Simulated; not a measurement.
Band offsets of ZnS less BeTe at a (001) junction, both in the zinc blende type on the lattice of Si, with a Te plane shared between Be and Zn at both interfaces, from a 6/6 superlattice relaxed at PBE. Every level ran on that geometry; hybrids on coarser meshes.

Values marked by level come from PBE (plane waves to 420 eV, PAW); HSE06 (plane waves to 420 eV, PAW). Geometries and values that name no level are of the first. Spin–orbit coupling is left out; with elements this heavy it can move edges by tenths of an eV. Its k-point mesh 6×6×1, Fermi–Dirac width 0.01 eV. HSE06 ran on meshes of its own (5×5×4, 4×4×1); its edges and gaps are taken over the mesh and over extra points off it, mostly where PBE has its edges.

| level | valence offset (eV) | conduction offset (eV) | alignment |
|---|---|---|---|
| PBE | -1.24 | -0.94 | type II |
| HSE06 edges, PBE line-up | ___ | ___ | ___ |
| HSE06 | ___ | ___ | – |

Question: Some entries are withheld; supply them.

Answer: 
- HSE06 edges, PBE line-up, valence offset (eV): -1.52
- HSE06 edges, PBE line-up, conduction offset (eV): -0.67
- HSE06 edges, PBE line-up, alignment: type II
- HSE06, valence offset (eV): -1.59
- HSE06, conduction offset (eV): -0.74

Against the last row, PBE's valence offset differs by +0.35 eV and its conduction offset by -0.20 eV (PBE less that row).
